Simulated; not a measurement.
Base system: KCl in the rock salt structure (space group Fm-3m, No. 225).

```yaml
crystal:
  lattice:
    - [0.00000, 3.19072, 3.19072]
    - [3.19072, 0.00000, 3.19072]
    - [3.19072, 3.19072, 0.00000]
  atoms:
    - { symbol: K, position: [0.00000, 0.00000, 0.00000] }
    - { symbol: Cl, position: [0.50000, 0.50000, 0.50000] }
```

Cartesian axes are those of the cell as printed.

Level of theory: DFT with PBE, PAW potentials and a 420 eV plane-wave cutoff, no SOC.

The change: uniaxial strain ε_zz = −2.00 %, all other strain components held at zero; the atoms relax in the strained cell.

**Question.** Predict the stress tensor and what it implies for the stiffness.

**Answer.** Stress of the strained cell less that of the base (GPa, compression positive):
```
   0.13    0.00    0.00
   0.00    0.13    0.00
   0.00    0.00    0.84
```

Then −Δσ_ii/ε with ε = -0.0200 gives secant stiffness values (nonlinear terms included at this strain): C33 ≈ 42 GPa.

No phonon test of stability was made.
